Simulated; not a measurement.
## α-quartz-type GeO2 (metastable phase): smallest direct gap on the k points sampled by level of theory

No measured gap is used here.

| level (code) | value (eV) | cell (Å³/atom) |
|---|---|---|
| LDA+SOC | 3.34 | 13.53 |
| revPBE | 3.28 | 14.99 |
| PBE-D3(BJ) | 3.34 | 13.72 |
| rVV10 | 2.96 | 13.74 |
| r²SCAN+rVV10 | ? | 13.18 |
| B3LYP (VWN-RPA form) | ? | 13.53 |
| dielectric-dependent PBE hybrid | 6.82 | 13.53 |

Task: Fill in the missing entries.

Result: 
- r²SCAN+rVV10, value (eV): 4.24
- B3LYP (VWN-RPA form), value (eV): 5.59

The smallest gap is indirect and lower at, among others, these levels: LDA+SOC 3.27, revPBE 3.19, rVV10 2.91, B3LYP (VWN-RPA form) 5.53, dielectric-dependent PBE hybrid 6.77 eV. Computed values are for a static lattice. Spin–orbit coupling is included only where a level's name says +SOC; with heavier elements it mostly lowers gaps and can invert bands.  revPBE: the cell is over a tenth larger than the published one: the level's own overestimate first of all, though another phase or state, or a fault of the published cell, is possible. Values are at the level's own equilibrium cell; LDA+SOC at the measured cell (atoms relaxed with PBEsol); B3LYP (VWN-RPA form) at the measured cell (atoms relaxed with PBEsol); dielectric-dependent PBE hybrid at the measured cell (atoms relaxed with PBEsol). Cutoffs and k meshes differ between the levels. The program's density-functional and Hartree–Fock values are scalar-relativistic unless marked +SOC, with PAW data made under PBE.
